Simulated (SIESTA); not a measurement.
## SIESTA run on AgGaS2 (I-42d, 8 atoms in the cell): self-consistent single point

Level of theory: GGA PBE, numerical atomic orbitals DZP, PseudoDojo PBE standard norm-conserving potentials (rewritten from UPF to PSML) (SIESTA 5.4.2).

This input was run:

```
# files in the folder: Ga.psml Ag.psml S.psml (PseudoDojo PBE standard)
SystemName  AgGaS2
SystemLabel AgGaS2

NumberOfAtoms                8
NumberOfSpecies              3
%block ChemicalSpeciesLabel
  1 31 Ga
  2 47 Ag
  3 16 S
%endblock ChemicalSpeciesLabel
LatticeConstant              1.0 Ang
%block LatticeVectors
    -2.943648000    2.943648000    5.263815000
     2.943648000   -2.943648000    5.263815000
     2.943648000    2.943648000   -5.263815000
%endblock LatticeVectors
AtomicCoordinatesFormat      Bohr
%block AtomicCoordinatesAndAtomicSpecies
     0.000000000    0.000000000    9.947168721  1
     5.562688527    0.000000000    4.973584360  1
     0.000000000    0.000000000    0.000000000  2
    -0.000000000    5.562688527    4.973584360  2
     2.336329181    2.781344264   12.433960901  3
     2.781344264   -2.336329181    7.460376541  3
     3.226359346    2.781344264    2.486792180  3
     2.781344264    7.899017709   -2.486792180  3
%endblock AtomicCoordinatesAndAtomicSpecies

XC.functional                GGA
XC.authors                   PBE
PAO.BasisSize                DZP
PAO.EnergyShift              0.005 Ry
MeshCutoff                   300 Ry
%block kgrid.MonkhorstPack
    4   0   0  0.0
    0   4   0  0.0
    0   0   4  0.0
%endblock kgrid.MonkhorstPack
OccupationFunction           FD
ElectronicTemperature        20.0 meV

MaxSCFIterations             150
SCF.Mixer.Method             Pulay
SCF.Mixer.Weight             0.25
SCF.Mixer.History            6
SCF.DM.Tolerance             1.0E-04
Diag.ParallelOverK           true
WriteForces                  true
Charge.Mulliken              end
```

Output, abridged:

```
reinit: Reading from file input.fdf

reinit: System Name: AgGaS2
reinit: System Label: AgGaS2

coor:   Atomic-coordinates input format  =     Cartesian coordinates
coor:                                            (in Bohr units)

siesta: Atomic coordinates (Bohr) and species
siesta:      0.00000   0.00000   9.94717  1        1
siesta:      5.56269   0.00000   4.97358  1        2
siesta:      0.00000   0.00000   0.00000  2        3
siesta:     -0.00000   5.56269   4.97358  2        4
siesta:      2.33633   2.78134  12.43396  3        5
siesta:      2.78134  -2.33633   7.46038  3        6
siesta:      3.22636   2.78134   2.48679  3        7
siesta:      2.78134   7.89902  -2.48679  3        8

siesta: System type = bulk

initatomlists: Number of atoms, orbitals, and projectors:      8   126   144

siesta: ******************** Simulation parameters ****************************
redata: Spin configuration                          = none
redata: Time-Reversal Symmetry                      = T
redata: Number of Atomic Species                    =        3
redata: Mesh Cutoff                                 =   300.0000 Ry
redata: Net charge of the system                    =     0.0000 |e|
redata: Min. number of SCF Iter                     =        0
redata: Max. number of SCF Iter                     =      150
redata: SCF convergence failure will abort job
redata: SCF mix quantity                            = Hamiltonian
redata: Mix DM or H after convergence               =   F
redata: Recompute H after scf cycle                 =   F
redata: Mix DM in first SCF step                    =   T
redata: No kicks to SCF
redata: DM Mixing Weight for Kicks                  =     0.5000
redata: Require Harris convergence for SCF          =   F
redata: Harris energy tolerance for SCF             =     0.000100 eV
redata: Require DM convergence for SCF              =   T
   [... lines left out ...]
diag: Parallel distribution                         =     1 x     1
diag: Used triangular part                          = Lower
diag: Absolute tolerance                            =  0.100E-15
diag: Orthogonalization factor                      =  0.100E-05
diag: Memory factor                                 =  1.0000

superc: Internal auxiliary supercell:     5 x     5 x     5  =     125
superc: Number of atoms, orbitals, and projectors:   1000  15750  18000

                        Single-point calculation

superc: Internal auxiliary supercell:     5 x     5 x     5  =     125
superc: Number of atoms, orbitals, and projectors:   1000  15750  18000

outcell: Unit cell vectors (Ang):
       -2.943648    2.943648    5.263815
        2.943648   -2.943648    5.263815
        2.943648    2.943648   -5.263815

outcell: Cell vector modules (Ang)   :    6.711026    6.711026    6.711026
outcell: Cell angles (23,13,12) (deg):    127.9672    127.9672     76.6782
outcell: Cell volume (Ang**3)        :    182.4452
new_DM -- step:     1
Initializing Density Matrix...

Attempting to read DM from file... Failed...
DM filled with atomic data:

InitMesh: MESH = 64 x 64 x 54 = 221184
InitMesh: Mesh cutoff (required, used) =   300.000   342.634 Ry

stepf: Fermi-Dirac step function
        iscf     Eharris(eV)        E_KS(eV)     FreeEng(eV)     dDmax    Ef(eV) dHmax(eV)
   scf:    1   -13753.663124   -13783.681662   -13783.683740  1.524987 -3.509400 16.516273
   scf:    2   -13800.319777   -13796.279328   -13796.279328  0.408679 -4.118852  3.239760
   scf:    3   -13796.792096   -13796.568325   -13796.568325  0.028969 -4.197168  1.728638
   scf:    4   -13796.673231   -13796.640903   -13796.640903  0.025425 -4.302131  0.316920
   scf:    5   -13796.648096   -13796.645386   -13796.645386  0.008615 -4.351343  0.033222
   scf:    6   -13796.645542   -13796.645499   -13796.645499  0.001291 -4.345369  0.013107
   scf:    7   -13796.645540   -13796.645528   -13796.645528  0.001405 -4.348898  0.003016
   scf:    8   -13796.645532   -13796.645530   -13796.645530  0.000112 -4.349066  0.001946
   scf:    9   -13796.645531   -13796.645531   -13796.645531  0.000101 -4.348690  0.000175
   scf:   10   -13796.645531   -13796.645531   -13796.645531  0.000016 -4.348709  0.000113
SCF Convergence by DM+H criterion
max |DM_out - DM_in|         :     0.0000158651
max |H_out - H_in|      (eV) :     0.0001130798
SCF cycle converged after 10 iterations

Using DM_out to compute the final energy and forces

siesta: E_KS(eV) =           -13796.6455

siesta: E_KS - E_eggbox =    -13796.6455

siesta: Atomic forces (eV/Ang):
     1   -0.002554   -0.002844    0.001577
     2   -0.002844   -0.002554    0.001577
     3    0.000399    0.000151   -0.000147
     4    0.000151    0.000399   -0.000147
     5    0.250725    0.001035    0.000141
     6    0.002328   -0.248795   -0.001914
     7   -0.248795    0.002328   -0.001914
     8    0.001035    0.250725    0.000141
   Tot    0.000445    0.000444   -0.000686
   Max    0.250725
   Res    0.101976    sqrt( Sum f_i^2 / 3N )
   Max    0.250725    constrained

Stress tensor Voigt[x,y,z,yz,xz,xy] (kbar):        8.88        8.88        4.65        0.64        0.64        0.05
(Free)E + p*V (eV/cell)   -13797.4959
Target enthalpy (eV/cell)   -13796.6455

siesta: Program's energy decomposition (eV):
siesta: Ebs     =     -1970.651225
siesta: Eions   =     17724.391025
siesta: Ena     =      1900.959833
siesta: Ekin    =      6724.048045
siesta: Enl     =     -2022.788085
siesta: Eso     =         0.000000
siesta: Edftu   =         0.000000
siesta: DEna    =        63.572882
siesta: DUscf   =         2.271788
siesta: DUext   =         0.000000
siesta: Ex      =     -2581.577996
siesta: Ec      =      -158.740972
siesta: Exc     =     -2740.318968
siesta: Eharris =    -13796.645531
siesta: Etot    =    -13796.645531
siesta: FreeEng =    -13796.645531

siesta: Atomic forces (eV/Ang):
siesta:      1   -0.002554   -0.002844    0.001577
siesta:      2   -0.002844   -0.002554    0.001577
siesta:      3    0.000399    0.000151   -0.000147
siesta:      4    0.000151    0.000399   -0.000147
siesta:      5    0.250725    0.001035    0.000141
siesta:      6    0.002328   -0.248795   -0.001914
siesta:      7   -0.248795    0.002328   -0.001914
siesta:      8    0.001035    0.250725    0.000141
siesta: ----------------------------------------
   [... lines left out ...]
siesta: Cell volume =        182.445166 Ang**3
siesta:          -7.46780616        -11.11831546  kBar
   [... lines left out ...]
              0.276   1.829   1.837   1.844   1.837   1.869   0.104   0.101

              0.096   0.101   0.080
   4 18.981   1.984   0.654  -0.116   2.002   2.001   2.002   0.276   0.204
              0.276   1.829   1.837   1.844   1.837   1.869   0.104   0.101

              0.096   0.101   0.080

Species: S
Atom  Qatom  Qorb
               3s      3s      3py     3pz     3px     3py     3pz     3px
               3Pdxy   3Pdyz   3Pdz2   3Pdxz   3Pdx2-y2
   5  6.178   1.661   0.088   1.273   1.270   1.292   0.147   0.168   0.135
              0.035   0.033   0.019   0.032   0.024
   6  6.178   1.661   0.088   1.292   1.270   1.273   0.135   0.168   0.147
              0.035   0.032   0.019   0.033   0.024
   7  6.178   1.661   0.088   1.273   1.270   1.292   0.147   0.168   0.135
              0.035   0.033   0.019   0.032   0.024
   8  6.178   1.661   0.088   1.292   1.270   1.273   0.135   0.168   0.147
              0.035   0.032   0.019   0.033   0.024

mulliken: Qtot =       88.000

Mulliken Atomic Populations:
Atom #   charge [q] valence [e]  Species
     1     0.337107   12.662893  Ga
     2     0.337107   12.662893  Ga
     3     0.018870   18.981130  Ag
     4     0.018870   18.981130  Ag
     5    -0.178037    6.178037  S
     6    -0.177940    6.177940  S
     7    -0.177940    6.177940  S
     8    -0.178037    6.178037  S
 Total    -0.000000
```

The run converged in 10 iterations.

The starting cell has typed, rounded lattice constants, without a prior relaxation at this level. Its lattice was rescaled by a random factor within 2.5 % of one. Values carry the incompleteness of an atom-centred basis.

Cost on one core of a shared machine: under a minute.
